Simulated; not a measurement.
## Effect of O on a Ce site (antisite), symmetric start on hypothetical CdI2 type CeO2

Start from a 12-atom supercell of CeO₂ in the CdI2 type structure (space group P-3m1, No. 164; a = 3.568 Å, c = 4.332 Å; a hypothetical phase, not in the database extracts checked) at its relaxed geometry.

One thing is altered: a neutral O on a Ce site (antisite), symmetric start, atoms relaxed at fixed cell.

Method: PBEsol-D3(BJ) (PAW, no SOC), earlier PAW set. Settings: 7×7×7 k-points, 0.01 eV Fermi–Dirac smearing.

```tsv
quantity	base	changed	shift
largest displacement of a host atom from its site in the perfect cell	–	0.18 Å	–
mean distance from the defect site to its nearest host atoms	4.24 bohr	4.58 bohr	+0.333 bohr
```

Final structure:

```
CELL_PARAMETERS angstrom
      7.13631     0.00000     0.00000
     -3.56815     6.18022     0.00000
      3.56815     6.18022     4.33165
ATOMIC_POSITIONS crystal
  O  0.00000 0.00000 0.00000
  Ce 0.00000 0.50000 0.00000
  Ce 0.50000 0.00000 0.00000
  Ce 0.50000 0.50000 0.00000
  O  0.14107 0.96086 0.21934
  O  0.11548 0.44881 0.21785
  O  0.60045 0.96086 0.21934
  O  0.60045 0.42024 0.21934
  O  0.39955 0.57976 0.78066
  O  0.39955 0.03914 0.78066
  O  0.88452 0.55119 0.78215
  O  0.85893 0.03914 0.78066
```

Cost of the whole job for the changed cell (relaxation, final SCF and bands): about 17 core-minutes (a rough figure).

Other magnetic orders, which the real material may have, were not ruled out. Open 4f shells without U are poorly described, and the f state was not checked. The cell is small, so the values are those of an ordered compound at a high defect concentration; dilute-limit values will differ. The defect started on the symmetric site and kept its symmetry, so it may sit on a saddle. Starting moments died away for the base. No Hubbard U is applied, and correlation can decide whether such a compound is a metal. Spin-polarised in the final run: O on a Ce site (antisite); the other runs are not. The defect cell ends with no net moment, but it is not non-magnetic: the antisite O carries 1.85 μB, cancelled by opposite spin elsewhere in the cell (absolute moment 4.1 μB per cell).
